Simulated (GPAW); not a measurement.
GPAW run on LiAsF₆ (R-3, 8 atoms in the cell): self-consistent single point.

Method of the run: LDA (Perdew-Wang 92), GPAW PAW datasets LDA (gpaw-data 1.0.1) (plane waves; GPAW).

```yaml
crystal:
  lattice:
    - [2.47442, 1.42860, 4.37938]
    - [-2.47442, 1.42860, 4.37938]
    - [0.00000, -2.85721, 4.37938]
  atoms:
    - { symbol: Li, position: [0.50000, 0.50000, 0.50000] }
    - { symbol: As, position: [0.00000, 0.00000, 0.00000] }
    - { symbol: F, position: [0.88810, 0.64998, 0.22923] }
    - { symbol: F, position: [0.11190, 0.35002, 0.77077] }
    - { symbol: F, position: [0.22923, 0.88810, 0.64998] }
    - { symbol: F, position: [0.77077, 0.11190, 0.35002] }
    - { symbol: F, position: [0.64998, 0.22923, 0.88810] }
    - { symbol: F, position: [0.35002, 0.77077, 0.11190] }
```

Reference input (self-consistent single point, DFT PBEsol, plane waves, GPAW PAW datasets PBEsol (made by gpaw-setup)): mode = pw; ecut = 950 eV; xc = PBEsol; kpts = 4 4 4; mesh shift (steps) = 0 0 0; occupations.name = fermi-dirac; occupations.width = 0 eV; nbands = -6; convergence.density = 1e-05 e/electron; convergence.bands = -4; symmetry.symmorphic = false; symmetry.tolerance = 0.0005. This run's input differs from it in these lines:

```diff
@@ -19,3 +19,3 @@
 calc = GPAW(mode={'name': 'pw', 'ecut': 950},
-            xc='PBEsol',
+            xc='LDA',
             kpts={'size': (4, 4, 4), 'gamma': True},
```

Its files differ too (potentials: GPAW PAW datasets LDA (gpaw-data 1.0.1)).

Output, abridged:

```
     iter     time        total  log10-change:
                         energy   eigst   dens
iter:   1 --:--:--   -44.568025   -0.06
iter:   2 --:--:--   -43.613375   -1.23  -1.05
iter:   3 --:--:--   -40.706769   -0.08  -1.10
iter:   4 --:--:--   -40.758279   -0.72  -1.47
iter:   5 --:--:--   -40.710786   -0.72  -1.59
iter:   6 --:--:--   -40.596344   -1.48  -1.88
iter:   7 --:--:--   -40.596713   -1.99  -2.30
iter:   8 --:--:--   -40.585872c  -1.95  -2.32
iter:   9 --:--:--   -40.585593c  -3.28  -2.67
iter:  10 --:--:--   -40.583066c  -2.85  -2.65
iter:  11 --:--:--   -40.586316c  -2.69  -3.01
iter:  12 --:--:--   -40.584949c  -4.61  -2.64
   [... 6 lines left out ...]
iter:  19 --:--:--   -40.582951c  -6.24  -4.31
iter:  20 --:--:--   -40.582951c  -6.45  -4.58
iter:  21 --:--:--   -40.582951c  -6.96  -4.68
iter:  22 --:--:--   -40.582951c  -7.24  -4.81
iter:  23 --:--:--   -40.582951c  -7.22  -5.36c
iter:  24 --:--:--   -40.582951c  -7.69c -4.98
iter:  25 --:--:--   -40.582951c  -8.75c -5.58c
Converged after 25 iterations.

Dipole moment: (-0.000000, -0.000000, -0.000000) |e|*Ang

Energy contributions relative to reference atoms: (reference = -77813.269372)

Kinetic:        +39.178753
Potential:      -36.088511
External:        +0.000000
XC:             -43.765280
Entropy (-ST):   +0.000000
Local:           +0.092088
SIC:             +0.000000
--------------------------
Free energy:    -40.582951
Extrapolated:   -40.582951

Showing only first 2 kpts
 Kpt  Band  Eigenvalues  Occupancy
  0    22     -1.89216    2.00000
  0    23     -1.89216    2.00000
  0    24      3.20789    0.00000
  0    25      8.95546    0.00000

  1    22     -1.93981    2.00000
  1    23     -1.90925    2.00000
  1    24      3.80846    0.00000
  1    25      8.74462    0.00000

Fermi level: 0.66475

Gap: 5.086 eV
Transition (v -> c):
   [... lines left out ...]
Direct gap: 5.100 eV
   [... lines left out ...]
  2 F    -0.15256    0.28503    0.22264
  3 F     0.15256   -0.28503   -0.22264
  4 F    -0.17056   -0.27464    0.22264
  5 F     0.17056    0.27464   -0.22264
  6 F     0.32313   -0.01039    0.22264
  7 F    -0.32313    0.01039   -0.22264

Stress tensor:
     0.036231     0.000000    -0.000000
     0.000000     0.036231     0.000000
    -0.000000     0.000000     0.037046
Stress (GPa, Voigt): [ 5.8048  5.8048  5.9354  0.     -0.      0.    ]
```

The run converged in 25 iterations. GPAW prints stress with tension positive. Against the reference run the largest force goes from 0.145 to 0.393 eV/Å and the gap on the mesh goes from 5.235 to 5.086 eV.

The starting cell comes from a database of computed structures (which also holds hypothetical and non-ambient phases and stackings), without a prior relaxation at this level. Its lattice was rescaled by a random factor within 2.5 % of one.

Cost on one core of a shared machine: roughly 40 s.
